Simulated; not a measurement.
CdS under a change: uniaxial stress, 0.5 GPa tension along x

Start from CdS in the zinc blende structure (space group F-43m, No. 216; a = 5.927 Å). Axes: x, y, z lie along the cube axes.

Now apply this change: uniaxial stress, 0.5 GPa tension along x, with the cell and atoms free to relax against it.

Computed with an electronic-structure code, PBE, PAW, cutoff 420 eV, no SOC. k-mesh 10×10×10 (Γ-centred); smearing 0.05 eV (Fermi–Dirac).

```json
[
 {"quantity": "volume per atom", "base": "26.02 Å³", "changed": "26.10 Å³", "shift": "+0.08 Å³"},
 {"quantity": "space group", "base": "F-43m (No. 216)", "changed": "I-4m2 (No. 119)", "shift": "–"},
 {"quantity": "shortest interatomic distance", "base": "2.566 Å", "changed": "2.569 Å", "shift": "+0.003 Å"},
 {"quantity": "energy relative to the base (free energy F)", "base": "0 meV/atom", "changed": "+0.7 meV/atom", "shift": "+0.7 meV/atom"},
 {"quantity": "band gap", "base": "1.04 eV", "changed": "1.01 eV", "shift": "-0.03 eV"},
 {"quantity": "gap character", "base": "direct at Γ", "changed": "direct at Γ", "shift": "–"},
 {"quantity": "electron mass", "base": "0.12 mₑ (at Γ)", "changed": "0.12 mₑ (at Γ)", "shift": "–"},
 {"quantity": "valence-band top at Γ (three highest levels, from the VBM)", "base": "0.00, 0.00, 0.00 eV", "changed": "0.00, 0.00, -0.07 eV", "shift": "–"},
 {"quantity": "strain response (xx, yy, zz)", "base": "–", "changed": "(+1.72, −0.70, −0.70) %", "shift": "–"}
]
```

Final structure:

```
CELL_PARAMETERS angstrom
      0.00000     2.94256     2.94256
      3.01424     0.00000     2.94256
      3.01424     2.94256     0.00000
ATOMIC_POSITIONS crystal
  S  0.75000 0.75000 0.75000
  Cd 0.00000 0.00000 0.00000
```

Cost of the whole job for the changed cell (relaxation, final SCF and bands): about 90 core-seconds (a rough figure).

Effective masses come from finite differences of ±0.01 Å⁻¹. Stability under load was not tested beyond the relaxation. Labels are those of the standard path for the cell's own space group.
